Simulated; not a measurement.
For Nb2O5 (C2/m, No. 12, 7 atoms in the cell; start mp-1595), PBEsol (plane waves, PAW) gives:

- equilibrium volume per atom: 13.90 Å³/atom
- band gap: 2.17 eV
- formation enthalpy: -2.698 eV/atom

Q: What does r²SCAN+rVV10 (PAW) give for the same quantities?

A: 
- equilibrium volume per atom: 13.93 Å³/atom (increases by 0.2 %)
- band gap: 2.69 eV (goes up by 0.52 eV)
- formation enthalpy: -2.903 eV/atom (moves by -0.205 eV/atom)

Changes are worked out from the printed values.

Unless a cell is named, each level is at its own relaxed cell (PBEsol 13.90, r²SCAN+rVV10 13.93 Å³/atom).

Spin–orbit coupling is included only where a level's name says +SOC; with heavier elements it mostly lowers gaps and can invert bands. Density-functional gaps are differences of (generalised) Kohn–Sham levels.

Caveats: the relaxation could not lower the start's symmetry, so the cell can be a saddle point above a distorted one (PBEsol, r²SCAN+rVV10). The program's density-functional and Hartree–Fock values are scalar-relativistic unless marked +SOC, with PAW data made under PBE.

A start named mp-… is a Materials Project structure, which need not be a measured phase.
